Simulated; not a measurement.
For wurtzite MgSe (model structure), LDA (plane waves, PAW) gives:

| Quantity | Result |
|---|---|
| lattice parameter a | 4.172 Å |
| c axis length | 6.715 Å |

Question: What does HSE06 (plane waves, PAW) give for the same quantities?

Answer: 
- lattice constant a: 4.228 Å (increases by 1.3 %)
- lattice parameter c: 6.816 Å (increases by 1.5 %)

Changes are worked out from the printed values.

Unless a cell is named, each level is at its own relaxed cell (LDA 25.30, HSE06 26.38 Å³/atom).

The program's density-functional and Hartree–Fock values are scalar-relativistic unless marked +SOC, with PAW data made under PBE.

A model structure was made by putting elements into a prototype or built by hand; it is no filed structure, need not be a known phase, and can be a saddle point held by its symmetry.
